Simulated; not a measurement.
# Pt: response to strain

Start from Pt in the fcc (Cu type) structure (space group Fm-3m, No. 225; a = 3.9719 Å; relaxed with 0.1 eV smearing). Axes: x, y, z lie along the cube axes.

Strains are applied to the cell and any free atomic positions relax; under biaxial strain the out-of-plane vector relaxes too; under stress the whole cell relaxes.

Levels (PAW, earlier PAW set): PBE (420 eV, no SOC); r2SCAN (500 eV, no spin-orbit coupling).

The base cell above is that of PBE; each level relaxes its own structures.

Notes on the quantities. energy relative to the base: free energy F.

| case | energy relative to the base, PBE | energy relative to the base, r2SCAN |
|---|---|---|
| biaxial strain −2.23 %, plane normal [001], relaxed out of plane | +12 meV/atom | +13 meV/atom |
| biaxial strain +2.49 %, plane normal [110], relaxed out of plane | +19 meV/atom | +20 meV/atom |
| biaxial strain −2.39 %, plane normal [111], relaxed out of plane | +20 meV/atom | +20 meV/atom |
| isotropic strain −3.80 % | +186 meV/atom | +199 meV/atom |
| isotropic strain −2.79 % | +96 meV/atom | +102 meV/atom |
| isotropic strain +1.26 % | +16 meV/atom | +17 meV/atom |
| isotropic strain +4.60 % | +187 meV/atom | +0.200 eV/atom |
| uniaxial strain ε_xx = +0.29 % | +0.1 meV/atom | +0.1 meV/atom |
| uniaxial strain ε_yy = +5.86 % | +45 meV/atom | +48 meV/atom |
| strain tensor (xx, yy, zz, yz, xz, xy) = (+2.40, −0.36, −3.28, +0.41, −0.35, −1.19) % | +11 meV/atom | +11 meV/atom |
| uniaxial stress, 1 GPa tension along z | +0.4 meV/atom | +0.3 meV/atom |
| uniaxial stress, 3 GPa compression along z | +4.1 meV/atom | +3.9 meV/atom |

The two levels differ by at most about 13 meV/atom. Near ties aside, they put the cases in the same order.

A biaxial case was relaxed in a doubled cell and then solved in the primitive one. Stability under load was not tested beyond the relaxation. The final runs are not spin-polarised. Pt lies near a magnetic instability that expansion can trigger; it was not tested.
